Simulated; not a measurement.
How the bulk modulus of BaS3 (P-42₁m, No. 113) moves with the method

No measured value is used here.

```tsv
level (code)	value (GPa)	cell (Å³/atom)
LDA	46.9	22.76
PBEsol	40.7	23.64
PBEsol+SOC	40.7	23.64
r²SCAN	[?]	25.19
```

### Question
Some entries are withheld; supply them.

### Answer

- r²SCAN, value (GPa): 38.0

Each level is taken at its own relaxed cell. Cutoffs differ between the levels. The program's density-functional and Hartree–Fock values are scalar-relativistic unless marked +SOC, with PAW data made under PBE.
